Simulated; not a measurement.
**Pressure series in AlV**

The parent structure is AlV (space group Cmmm, No. 65; a = 3.578 Å, b = 3.892 Å, c = 4.032 Å; a cell from a computed database, its experimental status unchecked).

Cell and atoms are relaxed at each pressure.

All numbers come from r2SCAN (PAW, no spin-orbit coupling).

```
pressure (GPa)  volume per atom (Å³/atom)
--------------  -------------------------
-2                                 14.225
-1                                 14.129
0                                  14.037
0.9                                     ?
4.5                                13.653
9                                  13.316
15                                 12.921
22.5                               12.495
30                                 12.127
```

Problem. Fit the third-order Birch–Murnaghan form P(V) = (3B₀/2)[(V₀/V)^(7/3) − (V₀/V)^(5/3)]·[1 + (3/4)(B₀′ − 4)((V₀/V)^(2/3) − 1)] (squares taken in P) to the rows shown and predict the withheld row.

Solution. Least squares on the printed values gives V₀ = 14.037 Å³/atom, B₀ = 154 GPa, B₀′ = 3.9; this predicts 13.956 Å³/atom, and the run gives 13.957 Å³/atom, in agreement.

Load acts through the strain it causes; cell and atoms are relaxed under it. Whether these cells are dynamically stable was not tested. No other phases were tried under pressure. Seeded moments were not kept for the base. All final runs are without spin polarisation.
